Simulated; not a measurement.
An input (PBE (PAW, spin-orbit coupling left out)):

Input:
```yaml
crystal:
  lattice:
    - [-0.0037544846, 2.2055388558, 2.1801408717]
    - [2.1715276423, -0.0079506733, 2.1843370604]
    - [2.1808034278, 2.21901083, -0.0172264588]
  atoms:
    - { symbol: N, position: [0, 0, 0] }
    - { symbol: Ta, position: [0.5, 0.5, 0.5] }
basis: { ecutwfc: 420, ecutrho_ratio: 4, xc_grid: 2, fft_grid_basis: typed }
kpoints: { mp_grid: { grid: [18, 18, 18] } }
hamiltonian:
  xc: pbe
  dispersion: none
  pseudopotentials: { kind: paw }
scf: { occupations: { method: fermi_dirac, width: 0.05 }, convergence: { dr2_threshold: 0.0000000002 } }
relax: { f_tol: 0.005, max_steps: 50 }
output: { forces: true, stress: true }
checkpoint: { write: state.ck, write_every: 1000 }
```

Which symmetry and how many k-points will the program report, and about how many plane waves at Γ?

Space group P-1 (ITA 2) with 2 operations, k-points 2920 of 5832, and 411 plane waves at Γ.

And the final pressure?

6.54 GPa (compression positive).

The cells carry an imposed strain or load. Stability against distortions was not tested. All final runs are without spin polarisation. The cell was made from TaN in the rock salt structure (space group Fm-3m, No. 225) by this change: strain tensor (xx, yy, zz, yz, xz, xy) = (−1.38, +0.35, −0.80, −0.49, −0.30, +0.13) %. This is not the structure that TaN has at room temperature and ambient pressure.
